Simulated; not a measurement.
Data:

```
CELL_PARAMETERS angstrom
      4.91696     0.00000     0.00000
     -2.45848     4.25821     0.00000
      0.00000     0.00000     3.06406
ATOMIC_POSITIONS crystal
  Hf 0.66667 0.33333 0.50000
  Hf 0.33333 0.66667 0.50000
  Hf 0.00000 0.00000 0.00000
```

Level of theory: PBEsol, DFPT electron-phonon coupling, linearised Boltzmann equation (plane waves, PAW, scalar-relativistic). How the cell was made: relaxed with this functional, without spin-orbit coupling.

### Question
Predict the intrinsic resistivity at 300 K.

### Answer
30 (x), 30 (y), 35 (z) μΩ·cm.

### Question
How long is the mean free path there?

### Answer
4.5 (x), 4.5 (y), 5.0 (z) nm, weighted by the current that each state carries. Wires not much wider than this gain resistivity from their walls.

A metal at this level (no band gap). Only scattering by harmonic phonons is included (no impurities, grain boundaries, electron-electron scattering or thermal expansion). Spin-orbit coupling is left out, which matters with elements this heavy. Halving the electron mesh (20x20x28) moves the resistivity by up to 9 % at 300 K, the mean free path by up to 9 %. Smearing 0.20 eV; phonons on a 3x3x5 q mesh, which this run doesn't test.

Hf (P6/mmm) is not the form stable at room temperature and pressure; it is a metastable, high-pressure, high- or low-temperature or hypothetical form.
